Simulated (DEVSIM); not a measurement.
System: Ni/ZrO2/n-Si capacitor, at 350 K.

Layer 1 from the left is ZrO2, thickness (nm) 26.0. Layer 2 from the left is Si, thickness (nm) 12000, Nd (cm⁻³) 2.3e15.

Metal gate on the left, work function 5.1 eV. Fixed charge at the semiconductor interface 0 cm⁻² (in units of +e); no interface traps.

Constants are typed, rounded textbook-type inputs, not results; the design itself was drawn at random and stands for no fabricated device. Values at 300 K; Nc and Nv go as T^1.5, mobilities as T to minus their exponent, the gap by Varshni's rule with the affinity fixed.

ZrO2: gap (eV) 5.7, affinity (eV) 2.6, permittivity 25. Si: gap (eV) 1.124, affinity (eV) 4.05, permittivity 11.7, Nc (cm⁻³) 2.86e19, Nv (cm⁻³) 3.1e19, Varshni α (eV/K) 0.000473, Varshni β (K) 636.

DEVSIM, 1D Poisson equation in equilibrium, Boltzmann statistics, complete ionisation; no quantum confinement or tunnelling. Metal contacts follow the ideal Schottky-Mott rule: no Fermi-level pinning, no interface dipoles.

**Question.** What does the simulation give for the threshold voltage (band bending 2φF), the minimum of the low-frequency capacitance, the flat-band voltage?

**Answer.** threshold voltage (band bending 2φF) 0.21 V; minimum of the low-frequency capacitance 0.0222 μF/cm²; flat-band voltage 0.76 V.
